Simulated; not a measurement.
Defect migration in amorphous Si27O54 (a melt-quenched model of 81 atoms): interstitial Cu, charge state +1. The step: a direct jump of one Cu atom; the atom moves 2.10 Å along (-0.16, 0.07, -0.10) of the unit cell; the moving atom starts with neighbours O at 1.91, O at 1.93, O at 2.41 Å and ends with O at 1.97, O at 2.02, O at 2.30 Å. DFT values are from the program (plane-wave PAW, 420 eV unless said) in a cell of 81 host sites, spin-restricted, static, with no finite-size correction. The charge state is imposed; whether it is stable for some Fermi level was not computed. Sites that were not tried may lie lower. The start lies 0.17 eV above the lowest site run (PBE). For the PBE band: the saddle point's order was not checked.

| Level | Forward barrier (eV) | Cost of the band or of the saddle's single point |
|---|---|---|
| CHGNet universal potential (has no charge state), its own band | 0.31 | - |
| PBE, the Γ point alone, band relaxed | 0.47 | roughly 22 core-minutes |
| PBE, a 2×2×2 k-point mesh shifted by half a step, same geometries | 0.47 | very roughly 5 core-minutes |
| r2SCAN at 500 eV, the Γ point alone, same geometries | 0.46 | about 2.5 core-minutes (a rough figure) |
| HSE06, Γ point alone, same geometries | 0.40 | about 15 core-minutes (a rough figure) |

The program is a quantum-chemistry and plane-wave code.
